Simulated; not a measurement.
## ZrAl3 (I4/mmm, No. 139)

Method: revPBE (PAW).

Settings: plane-wave cutoff 520 eV, scalar-relativistic PAW data made under PBE.

Cell (relaxed at this level):

```
Al3Zr
1.0
   -2.01794     2.01794     8.70285
    2.01794    -2.01794     8.70285
    2.01794     2.01794    -8.70285
Zr Al
2 6
Direct
  0.11879   0.11879   0.00000
  0.88121   0.88121   0.00000
  0.50000   0.00000   0.50000
  0.00000   0.50000   0.50000
  0.75000   0.25000   0.50000
  0.25000   0.75000   0.50000
  0.37490   0.37490   0.00000
  0.62510   0.62510   0.00000
```

| Quantity | Value |
|---|---|
| equilibrium volume per atom | 17.72 Å³/atom |
| lattice constant a | 4.036 Å |
| lattice parameter c | 17.406 Å |

Note: the bulk modulus comes from volumes at which shape and atoms were relaxed.
